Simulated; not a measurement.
Consider the energy of the reaction as written. Reaction: 2 C (graphite) + H2 (gas) → cell A. The sign is products less reactants.

Cell A: a sheet of composition C2H2 laid out as a (111) plane of C (diamond, Fd-3m), 4 atoms, hexagonal cell of 2.52 Å (5.5 Å²), symmetry P-3m1, 2.7 Å thick under 16 Å of vacuum, in-plane vectors held at the crystal's; planes from bottom to top: H | C × 2 | H; added, foreign or displaced atoms, above the top plane and below the bottom plane: two times H bound to 1 C at 1.11 Å; a model cell; spin state with PBE: run without spin, k-point mesh 13×13×1.
```
CH
1.0
    2.51510     0.00000     0.00000
   -1.25755     2.17814     0.00000
    0.00000     0.00000    18.65373
C H
2 2
Direct
  0.00000   0.00000   0.51235
  0.33333   0.66667   0.48765
  0.00000   0.00000   0.57180
  0.33333   0.66667   0.42820
```

Reference: C (graphite, P6₃/mmc), 4 atoms in the cell, k-point mesh 18×18×6 on the run's own vectors. Conventional cell: a = 2.4650 Å, b = 2.4650 Å, c = 6.7419 Å, α = 90.00°, β = 90.00°, γ = 120.00°.

Reference: an isolated H2 molecule (singlet) in a box of 11 × 11 × 13 Å.

Computed with an electronic-structure code (plane waves, PAW), the program's default PAW set, cutoff 420 eV, 500 eV for r2SCAN. The structures are at rest with PBE+D3(BJ), within the held lattices; other levels are single points on them. HSE06 runs on coarser k-point meshes, mended by the PBE difference between the two meshes. Some cells are metallic or hold partly filled levels, where a hybrid on a coarse mesh is less sure. Neutral cells; Fermi-Dirac smearing of at most 0.05 eV in the solids, energies taken to zero width. The lattices are those relaxed with PBE+D3(BJ) or held as stated, so at other levels the solids can be strained, which adds to the spread. A dispersion term (D3(BJ), or D4 for r2SCAN) was computed beside these levels and is taken off wherever the name lacks it. No zero-point or thermal terms. No correction for cell size. Cell A has symmetry P-3m1 and got no random move, so less symmetric positions, which may lie lower, weren't tried.

What value does r2SCAN+D4 give?

-0.38 eV, for 2 C (graphite) + H2 (gas) → cell A.

What do the other levels give, and how wide is the spread?


```tsv
Level	value (eV)	less r2SCAN+D4
PBE	-0.42	-0.04
PBE+D3(BJ)	-0.37	0.01
r2SCAN	-0.43	-0.05
HSE06	-0.58	-0.20
```

The levels span 0.21 eV, from HSE06 (-0.58) to PBE+D3(BJ) (-0.37).

The program is a code for electronic structure.
